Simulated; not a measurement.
# A computed series for Zn: response to strain

Base system: Zn in the fcc (Cu type) structure (space group Fm-3m, No. 225; a = 3.840 Å; a cell from a computed database, its experimental status unchecked; relaxed with 0.1 eV smearing). Axes: x, y, z lie along the cube axes.

Strains are applied to the cell and any free atomic positions relax; under biaxial strain the out-of-plane vector relaxes too; under stress the whole cell relaxes.

Computed with DFT with PBEsol, PAW potentials and a 420 eV plane-wave cutoff, no SOC.

Notes on the quantities. energy relative to the base: free energy F; pressure: mean of the normal stresses, compression positive.

| case | shortest interatomic distance | space group | energy relative to the base | pressure |
|---|---|---|---|---|
| base | 2.715 Å | Fm-3m (No. 225) | 0 meV/atom | 0.0 GPa |
| biaxial strain +3.85 %, plane normal [001], relaxed out of plane | 2.708 Å | I4/mmm (No. 139) | +13 meV/atom | -2.1 GPa |
| biaxial strain −1.07 %, plane normal [110], relaxed out of plane | 2.686 Å | Immm (No. 71) | +0.2 meV/atom | 0.1 GPa |
| biaxial strain +0.77 %, plane normal [110], relaxed out of plane | … | Immm (No. 71) | +0.2 meV/atom | -0.1 GPa |
| biaxial strain +0.97 %, plane normal [110], relaxed out of plane | 2.670 Å | Immm (No. 71) | +0.3 meV/atom | -0.2 GPa |
| tensor shear ε_xz = −3.88 % | 2.610 Å | Immm (No. 71) | … | 0.4 GPa |
| uniaxial stress, 8 GPa tension along x | 2.662 Å | I4/mmm (No. 139) | +28 meV/atom | – |

**Question.** Some entries are withheld; estimate them.

**Answer.** 
- biaxial strain +0.77 %, plane normal [110], relaxed out of plane, shortest interatomic distance: 2.678 Å
- tensor shear ε_xz = −3.88 %, energy relative to the base: -0.3 meV/atom

The sheared cell comes out slightly below the base: at these settings the fcc cell, held by its symmetry, is not the lowest point along this shear, and its resistance to it is close to nil. The biaxial cases at +0.77 % and +0.97 % were relaxed in a doubled cell and then solved in the primitive one. Beyond what the load breaks, stability against distortions was not tested. This is not the structure that Zn has at room temperature and ambient pressure.
